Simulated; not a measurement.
A user runs the unnamed code on a (100) slab of CdSe (cut from a parent of space group no. 186; 16 atoms in the cell) and asks whether the run is sound. The aim is a self-consistent single point with DFT, PBE, plane waves, PAW files.

Cell that was meant: a = 4.4286 Å, b = 14.4981 Å, c = 16.2976 Å, α = 90.00°, β = 90.00°, γ = 90.00°.

Part of the input:

Unnamed-code input:
```yaml
  xc: pbe
  pseudopotentials: { paw: { folder: ./paw }, kind: paw }
scf:
  occupations: { method: fermi_dirac, width: 1.0 eV }
output:
  forces: true
  eigenvalues: true
```

The program printed (abridged):

```
WARN dft: RAYON_NUM_THREADS=1 ignored (pool sized by the plan → 1); use --threads N
   [... lines left out ...]
Bands: 339, of which v1, the nominal top of the filled ones, is band 144 counted from 1 (143 counted from 0)
Symmetry: 4 space group operations
Space group: Pmn21 (ITA 31), of the structure as read, at distance tolerance 1.0e-4 Å
k-points: 6 of 10
Initial density: superposition of atomic densities (neutral atoms: chi_scale 0, normalization atom)
Initial wavefunctions: pseudopotential atomic-orbital guess
Eigensolver: davidson
Functional: x = pbe(κ = 0.804, μ = 0.2195149727645171), c = pbe(β = 0.06672455060314922)
SCF iter   1: F=—  HF=-109806.437439 eV  |F-HF|=—  |Δ(HF+E_count)|=         —  Δρ=1.89e-2  dr2=9.93e0  ethr=3.10e-3  ⟨swp⟩=9.0  Hψ=9859  notcnv=0
all-band conjugate gradients solve this SCF's bands
preconditioner: auto → LDOS
SCF iter   2: F=—  HF=-109804.100126 eV  |F-HF|=—  |Δ(HF+E_count)|=    2.34e0  Δρ=9.65e-3  dr2=1.10e0  ethr=3.10e-3  ⟨swp⟩=2.5  Hψ=3343  notcnv=0
   [... lines left out ...]
SCF iter   8: F=—  HF=-109803.742076 eV  |F-HF|=—  |Δ(HF+E_count)|=   8.27e-7  Δρ=3.63e-6  dr2=1.52e-7  ethr=1.17e-9  ⟨swp⟩=2.7  Hψ=3280  notcnv=0
SCF iter   9: F=-109803.742077 eV  HF=-109803.742077 eV  |F-HF|=2.50e-8  |Δ(HF+E_count)|=   4.04e-7  Δρ=8.68e-7  dr2=1.38e-8  ethr=3.47e-11  ⟨swp⟩=12.0  Hψ=9445  notcnv=0
solved again in the potential of the output density, not every published eigenvalue holds within its bar …
SCF 1 converged in 9 iterations: F = -109803.742077 eV  dr2 = 1.38e-8
the last check of whether an eigenvalue changes by more than its tolerance under the output density was not made (no_room)
Free energy (F): -109803.742077 eV
Internal energy: -109781.690210 eV  (E = F + TS)
E sigma→0 (E₀):  -109792.716144 eV
Entropy (-TS):   -22.051866 eV (-1378.242 meV/atom)
Fermi energy:    0.843096 eV
--- Forces (eV/Å), atoms counted from 1 ---
  atom   1  Cd     0.00000000     0.02492206    -0.12213795
  atom   2  Cd     0.00000000    -0.11908078    -0.23293811
  atom   3  Cd     0.00000000    -0.17522246    -0.11097142
  atom   4  Cd     0.00000000     0.08483138    -0.25346413
  atom   5  Cd     0.00000000    -0.11908078     0.23293811
   [... lines left out ...]
  atom  16  Se     0.00000000    -0.04548132     0.18354296
--- Stress (GPa, compression-positive) ---
        0.795123       0.000000       0.000000
        0.000000       0.650488       0.000000
        0.000000       0.000000       0.823484
  P = ⅓ Tr σ = 0.7564 GPa (7.564 kbar)
  The stress holds the Pulay correction. Without it, at fixed plane waves, as pw.x and ABINIT print it: P = 0.7467 GPa
```

**Question.** Can these results be used? Check the input.

**Answer.** The run is not sound. The fault is a smearing width that is far too large. A width of many tenths of an electronvolt moves electrons far across the Fermi level or the gap, and the free energy and its derivatives carry a large smearing term. To fix it, use a width small against the gap or band features. The run converged in 9 iterations without an error; against the sound input the free energy falls by 555 meV/atom and the largest force goes from 1.325 to 0.293 eV/Å.

The sound input it was made from differs as follows (other fixes are possible):
```diff
-  occupations: { method: fermi_dirac, width: 1.0 eV }
+  occupations: { method: fermi_dirac, width: 0.1 eV }
```

With that input, the run converged in 11 iterations: free energy E − TS (on the zero of these files) -109794.8615 eV; gap on the k-point mesh 0.60 eV; pressure averaged over the cell with its vacuum -0.88 GPa; largest force (vector length) 1.325 eV/Å (DFT, PBE, plane waves, PAW files).

On the sound input: the starting cell was generated: these elements placed on a structure prototype, without a prior relaxation; it need not be a known phase or ordering of this composition. The slab is cut from that crystal, and its faces are unrelaxed. Its lattice was rescaled in the plane by a random factor within 2.5 % of one. Spin polarisation is off, though cut faces can carry moments; a gap of a slab can lie between surface states. Forces in this geometry exceed 1 eV/Å.
